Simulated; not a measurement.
Start from W in the bcc (W type) structure (space group Im-3m, No. 229; a = 3.1835 Å).

The other end (x = 1) is Cr in the bcc (W type) structure (space group Im-3m, No. 229; non-magnetic): 11.55 Å³/atom, gap zero.

Level of theory: PBE (PAW, spin-orbit coupling left out).

Before the change:

Shortest interatomic distance: 2.757 Å

It is then changed as follows: a fraction x = 0.75 of the W sites is given to Cr, ordered in a cell of 4 atoms (starting symmetry R-3m) and fully relaxed.

Starting cell:

```
CELL_PARAMETERS angstrom
     -1.46958     1.46958     1.46958
     -1.46958    -4.40873     1.46958
      4.40873     1.46958     1.46958
ATOMIC_POSITIONS crystal
  Cr 0.00000 0.00000 0.00000
  Cr 0.50000 0.50000 0.00000
  W  0.00000 0.50000 0.50000
  Cr 0.50000 0.00000 0.50000
```

**Question.** What does the calculation give for the deviation of the volume from the linear after the change?

**Answer.** The deviation of the volume from the linear (Vegard-type) interpolation comes out as +1.6 %.

**Question.** Predict the new mixing energy.

**Answer.** The mixing energy is +0.10 eV/atom (to 0.01 eV only: unlike meshes or grids).

**Question.** What happens to the shortest interatomic distance?

**Answer.** The shortest interatomic distance decreases by 0.208 Å to 2.549 Å.

Each cell is one ordered arrangement of few atoms, which overstates ordering effects compared with a random alloy. Stability against distortions was not tested. Starting moments died away, wholly or in part, for x(Cr) = 0.75, 4 atoms, R-3m and W → Cr; another magnetic solution may exist. The final runs are not spin-polarised. Real Cr is antiferromagnetic at low temperature and ambient pressure, an order that this cell doesn't hold.
